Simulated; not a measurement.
# Migration barriers: interstitial Li in CaCl2 (P4_2/mnm), charge state +1

Consider interstitial Li in CaCl2 (P4_2/mnm), charge state +1. The numbers are results of PBE, PAW (plane waves to 420 eV), not measurements.

The host is the tetragonal rutile-type phase, which CaCl2 takes only at high temperature; at room temperature it is orthorhombic (Pnnm). Cell of 72 host sites held at the relaxed PBE lattice; the Γ point alone; Fermi-Dirac width 0.01 eV, spin-restricted; finite-size errors left in. Energies are static. The charge state is imposed; whether it is stable for some Fermi level was not computed. Sites that were not tried may lie lower.

Barriers: single points on a 2×2×2 k-point mesh shifted by half a step at the bands' geometries.

```csv
Route,Start site over the lowest site run (eV),Hop (Å),Forward barrier (eV),Backward barrier (eV),Neighbours at the start,Neighbours at the saddle,Saddle order,"Forward, on the band's own sampling (eV)"
one Li atom jumps by itself,0.00,2.06,0.07,0.07,"2 Cl at 2.38, 2 Cl at 2.39 Å","2 Cl at 2.39, 2 Cl at 2.78, 2 Cl at 2.81 Å","not checked, on a symmetry element",0.07
```

Paths come from climbing-image nudged elastic band runs.  A band can be held on a symmetry element, so unchecked saddle points there may be too high.

The whole set of runs took roughly 1.8 core-hours.
